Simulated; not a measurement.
Starting geometry of a relaxation of a model of amorphous Zr20O42Sn, as a machine-learned potential (CHGNet) left it. It is a model cell: composition and starting density were chosen by hand, and all elements were melted together.

```yaml
crystal:
  lattice:
    - [9.33342, 0.00000, 0.00000]
    - [0.00000, 9.33342, 0.00000]
    - [0.00000, 0.00000, 9.33342]
  atoms:
    - { symbol: Zr, position: [0.51451, 0.92634, 0.00843] }
    - { symbol: Zr, position: [0.24863, 0.41547, 0.65417] }
    - { symbol: Zr, position: [0.13659, 0.62751, 0.32750] }
    - { symbol: Zr, position: [0.09903, 0.39896, 0.03421] }
    - { symbol: Zr, position: [0.56900, 0.35058, 0.49160] }
    - { symbol: Zr, position: [0.73599, 0.00098, 0.77190] }
    - { symbol: Zr, position: [0.36108, 0.06304, 0.60997] }
    - { symbol: Zr, position: [0.04888, 0.97579, 0.44687] }
    - { symbol: Zr, position: [0.74553, 0.19852, 0.10197] }
    - { symbol: Zr, position: [0.76785, 0.62001, 0.88500] }
    - { symbol: Zr, position: [0.16227, 0.94245, 0.07071] }
    - { symbol: Zr, position: [0.82781, 0.68278, 0.52099] }
    - { symbol: Zr, position: [0.10611, 0.78913, 0.74828] }
    - { symbol: Zr, position: [0.72711, 0.04590, 0.41512] }
    - { symbol: Zr, position: [0.42881, 0.54492, 0.14261] }
    - { symbol: Zr, position: [0.46773, 0.84690, 0.33943] }
    - { symbol: Zr, position: [0.31284, 0.21755, 0.25912] }
    - { symbol: Zr, position: [0.45467, 0.71310, 0.72288] }
    - { symbol: Zr, position: [0.88497, 0.30866, 0.70885] }
    - { symbol: Zr, position: [0.93546, 0.36070, 0.36409] }
    - { symbol: O, position: [0.02077, 0.87731, 0.92200] }
    - { symbol: O, position: [0.15391, 0.37489, 0.26921] }
    - { symbol: O, position: [0.66525, 0.69631, 0.67781] }
    - { symbol: O, position: [0.78882, 0.45092, 0.53452] }
    - { symbol: O, position: [0.92257, 0.66353, 0.72835] }
    - { symbol: O, position: [0.85678, 0.15580, 0.86987] }
    - { symbol: O, position: [0.92622, 0.31242, 0.14491] }
    - { symbol: O, position: [0.51675, 0.94752, 0.75225] }
    - { symbol: O, position: [0.24662, 0.62037, 0.74775] }
    - { symbol: O, position: [0.15662, 0.99036, 0.66130] }
    - { symbol: O, position: [0.20621, 0.58977, 0.10933] }
    - { symbol: O, position: [0.46637, 0.38495, 0.29746] }
    - { symbol: O, position: [0.46392, 0.50158, 0.61616] }
    - { symbol: O, position: [0.59226, 0.13347, 0.93841] }
    - { symbol: O, position: [0.96566, 0.20505, 0.52836] }
    - { symbol: O, position: [0.15944, 0.15537, 0.08861] }
    - { symbol: O, position: [0.67559, 0.81386, 0.40492] }
    - { symbol: O, position: [0.52581, 0.74795, 0.14260] }
    - { symbol: O, position: [0.11168, 0.83958, 0.25709] }
    - { symbol: O, position: [0.37683, 0.83202, 0.54909] }
    - { symbol: O, position: [0.50263, 0.06131, 0.42944] }
    - { symbol: O, position: [0.91384, 0.58264, 0.32642] }
    - { symbol: O, position: [0.37468, 0.24254, 0.76054] }
    - { symbol: O, position: [0.71265, 0.41341, 0.80268] }
    - { symbol: O, position: [0.34301, 0.35825, 0.03695] }
    - { symbol: O, position: [0.31523, 0.85478, 0.92062] }
    - { symbol: O, position: [0.34998, 0.27289, 0.50396] }
    - { symbol: O, position: [0.84561, 0.93676, 0.58824] }
    - { symbol: O, position: [0.08419, 0.35360, 0.80295] }
    - { symbol: O, position: [0.93411, 0.54289, 0.98821] }
    - { symbol: O, position: [0.51038, 0.57982, 0.91324] }
    - { symbol: O, position: [0.37229, 0.99116, 0.17258] }
    - { symbol: O, position: [0.71256, 0.84279, 0.92721] }
    - { symbol: O, position: [0.67988, 0.18032, 0.61577] }
    - { symbol: O, position: [0.72562, 0.26270, 0.33542] }
    - { symbol: O, position: [0.90988, 0.04654, 0.29581] }
    - { symbol: O, position: [0.10357, 0.47451, 0.50929] }
    - { symbol: O, position: [0.35815, 0.65010, 0.33786] }
    - { symbol: O, position: [0.65068, 0.01915, 0.18851] }
    - { symbol: O, position: [0.62926, 0.38089, 0.07873] }
    - { symbol: O, position: [0.05169, 0.76072, 0.51194] }
    - { symbol: O, position: [0.22976, 0.07115, 0.40115] }
    - { symbol: Sn, position: [0.51705, 0.34294, 0.89232] }
```

Computed with PBE, scalar-relativistic without spin-orbit coupling (plane waves to 420 eV, PAW). Sampling: the zone centre alone; Fermi-Dirac width 0.02 eV; no spin polarisation. The cell may change its shape at fixed volume.

Bonds are counted up to Zr-Zr 3.41 Å, Zr-O 2.74 Å, Zr-Sn 3.23 Å, O-O 1.58 Å, O-Sn 2.46 Å, Sn-Sn 3.06 Å. Two cations that share two anions don't count as bonded, nor two that share one unless they lie closer than Zr-Zr 3.32 Å, Zr-Sn 3.15 Å, Sn-Sn 2.97 Å.

Question: What does the relaxation do?

Answer: The energy falls by 18 meV/atom in 24 steps, and the largest force component goes from 0.52 to 0.029 eV/Å. Self-consistency was reached. Stress components of up to 0.7 GPa stay. Mean coordination at one set of cut-offs (metal atoms count anions alone where O, N, F or Cl are present): Zr 6.55 to 6.65, O 3.26 to 3.31, Sn 6.00 to 6.00.

Question: Which 6 atoms move most, and how (Å, apart from the cell's own change and a common shift)?

Answer: 
| atom | dx | dy | dz |
|---|---|---|---|
| O50 | -0.23 | -0.60 | -0.45 |
| O56 | 0.07 | 0.33 | 0.37 |
| Zr19 | 0.22 | 0.31 | 0.23 |
| O60 | 0.02 | 0.39 | -0.11 |
| O46 | 0.32 | -0.05 | 0.22 |
| O35 | 0.22 | 0.13 | 0.29 |
